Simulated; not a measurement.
System: MgCl2 (R-3m, No. 166). Method: r²SCAN+rVV10 (PAW).

Settings: plane-wave cutoff 560 eV, 12×12×12 k mesh, Fermi–Dirac smearing 0.01 eV, scalar-relativistic PAW data made under PBE.

Cell (relaxed at this level):

```
CELL_PARAMETERS angstrom
      1.81254     1.04647     5.83908
     -1.81254     1.04647     5.83908
      0.00000    -2.09294     5.83908
ATOMIC_POSITIONS crystal
  Mg 0.00000 0.00000 0.00000
  Cl 0.25526 0.25526 0.25526
  Cl 0.74474 0.74474 0.74474
```

Q: Predict the band gap.

A: 
* **band gap**: 6.35 eV (direct)

Measured, for comparison: band gap 7.5 eV (temperature not stated, no zero-point or thermal correction; as tabulated in Aguado et al. (1999), arXiv:cond-mat/9901145). Computed (rounded) less measured: band gap -1.15 eV.
